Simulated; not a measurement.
We look at the formation energy of the neutral Cr_i + 2 V_Si in Si (diamond, Fd-3m). Reaction: Cr (bcc) + 62 Si (diamond) → cell A.

Cell A: a supercell of 64 sites of Si (diamond, Fd-3m) with two neighbouring empty Si sites; Cr midway between them (6 Si at 2.69 Å); the closest two of these centres are 1.2 Å apart, the farthest 2.4 Å; spin state with PBE: net moment 3.8 μB a cell, k-point mesh 2×2×2.
```xyz
63
Lattice="10.9400 0.0000 0.0000 0.0000 10.9400 0.0000 0.0000 0.0000 10.9400" Properties=species:S:1:pos:R:3 pbc="T T T"
Si     1.4550     4.0595     1.4550
Si     0.0034     0.0123     2.7299
Si     1.3965     1.3917     4.0848
Si     0.0174     2.7485     0.0174
Cr     4.7807     3.4243     4.7807
Si     2.7299     0.0123     0.0034
Si     4.0848     1.3917     1.3965
Si     2.9272     2.8240     2.9272
Si     1.3965     4.1201     6.8133
Si    -0.0219     0.0165     8.1885
Si     1.3707     1.3714     9.5602
Si     0.0037     2.7407     5.4643
Si     4.1000     4.1049     9.5610
Si     2.7507     0.0376     5.4783
Si     4.1823     1.5676     6.6373
Si     2.7507     2.7266     8.1673
Si     1.3753     9.5593     1.3753
Si     0.0272     5.4603     2.7446
Si     1.4550     6.7500     4.1455
Si    -0.0036     8.2086    -0.0036
Si     4.1000     9.5840     4.1000
Si     2.7446     5.4603     0.0272
Si     4.1455     6.7500     1.4550
Si     2.7446     8.1778     2.7446
Si     1.3707     9.5848     6.8335
Si     0.0034     5.4751     8.1927
Si     1.3753     6.8296     9.5857
Si     0.0174     8.1876     5.4565
Si     4.1067     9.5982     9.5467
Si     2.9272     5.2778     5.3810
Si     4.0848     6.8084     6.8133
Si     2.7299     8.2016     8.1927
Si     6.8133     4.1201     1.3965
Si     5.4783     0.0376     2.7507
Si     6.6373     1.5676     4.1823
Si     5.4643     2.7407     0.0037
Si     9.5610     4.1049     4.1000
Si     8.1885     0.0165    -0.0219
Si     9.5602     1.3714     1.3707
Si     8.1673     2.7266     2.7507
Si     6.6373     4.0226     6.6373
Si     5.4182     0.0959     8.1091
Si     6.8191     1.3859     9.5366
Si     9.5467     4.0982     9.5467
Si     8.1091     0.0959     5.4182
Si     9.5366     1.3859     6.8191
Si     8.1091     2.7868     8.1091
Si     6.8335     9.5848     1.3707
Si     5.3810     5.2778     2.9272
Si     6.8133     6.8084     4.0848
Si     5.4565     8.1876     0.0174
Si     9.5467     9.5982     4.1067
Si     8.1927     5.4751     0.0034
Si     9.5857     6.8296     1.3753
Si     8.1927     8.2016     2.7299
Si     6.8191     9.6084     6.8191
Si     5.4783     5.4543     8.1673
Si     6.8335     6.8342     9.5602
Si     5.4643     8.2013     5.4643
Si     9.5677     9.5772     9.5677
Si     8.1673     5.4543     5.4783
Si     9.5602     6.8342     6.8335
Si     8.1885     8.2269     8.1885
```

Reference: Cr (bcc, Im-3m), 2 atoms in the cell; spin state with PBE: moments up on 1 and down on 1 atoms, net moment 0.0 μB a cell, k-point mesh 20×20×20 on the run's own vectors. Conventional cell: a = 2.8640 Å, b = 2.8640 Å, c = 2.8640 Å, α = 90.00°, β = 90.00°, γ = 90.00°.

Reference: Si (diamond, Fd-3m), 64 atoms in the cell, the relaxed perfect crystal repeated, atoms not moved again, k-point mesh 2×2×2 on the run's own vectors.

All numbers come from an electronic-structure code, plane waves with PAW, the program's default PAW set, cutoff 420 eV, 500 eV for r2SCAN. The structures are at rest with PBE, within the held lattices; other levels are single points on them. Neutral cells; Fermi-Dirac smearing of at most 0.10 eV in the solids, energies taken to zero width. The lattices are those relaxed with PBE, so at other levels the solids can be strained, which adds to the spread. Larger cells are relaxed from a start prepared with the learned potential CHGNet till forces fall under 0.03 eV/Å, which some starts already meet. A dispersion term (D3(BJ), or D4 for r2SCAN) was computed beside these levels and is taken off wherever the name lacks it. The PAW files were made for PBE and serve at the other functionals too. Space groups of crystals are read within 0.01 Å. Nuclei at rest; no vibrational terms. Cells are local rest points, mostly with their start's symmetry. Spin states are those reached from the starting moments, not proven ground states. No correction for cell size. The cell holds one defect complex, repeated every 10.94 Å, so its periodic images can still interact.

**Question.** Estimate the value that r2SCAN returns for this input.

**Answer.** 4.27 eV, for Cr (bcc) + 62 Si (diamond) → cell A.

**Question.** List the value at the remaining levels and say how far they part.

**Answer.** 
| Functional | value (eV) | less r2SCAN |
|---|---|---|
| PBE | 3.97 | -0.30 |

The levels shown span 0.30 eV, from PBE (3.97) to r2SCAN (4.27).
